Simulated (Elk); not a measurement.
Band structure of CoGa (P1, 2 atoms in the cell).

```yaml
crystal:
  lattice:
    - [2.88000, 0.00000, 0.00000]
    - [0.00000, 2.88000, 0.00000]
    - [0.00000, 0.00000, 2.88000]
  atoms:
    - { symbol: Ga, position: [0.49682, 0.53231, 0.48832] }
    - { symbol: Co, position: [0.00318, 0.96769, 0.01168] }
```

Method: PBE, all-electron FP-LAPW, Elk's shipped species files, APW+lo basis with extra local orbitals (Elk 10.2.4).

Settings: xctype = 20; rgkmax = 7.5; stype = 0; swidth = 0.00367493 Ha; ngridk = 9 9 9; gmaxvr = 16 1/bohr; nxlo = 2; lorbcnd = true; lmaxi = 2; maxscl = 100.

The starting cell has typed, rounded lattice constants, without a prior relaxation at this level. Its atoms were displaced at random from the sites of space group no. 221. Spin polarisation is off. Values depend on the basis (sphere radii, cutoffs, local orbitals), which need not be converged.

Levels in eV from the Fermi level, bands 11 to 18:
```
point     11     12     13     14     15     16     17     18
-----  -----  -----  -----  -----  -----  -----  -----  -----
Γ      -2.57  -0.75  -0.73  -0.73   5.22   5.24   5.44  10.85
X      -2.34  -1.74  -1.73  -0.74   0.15  10.40  10.48  11.63
M      -3.15  -2.29  -1.26  -1.20  -0.23   2.27   3.10  11.67
R      -4.07  -0.22  -0.20   0.71   3.40   3.42   3.83   4.86
```

Bands cross the Fermi level along this path, so the cell is metallic at this level.
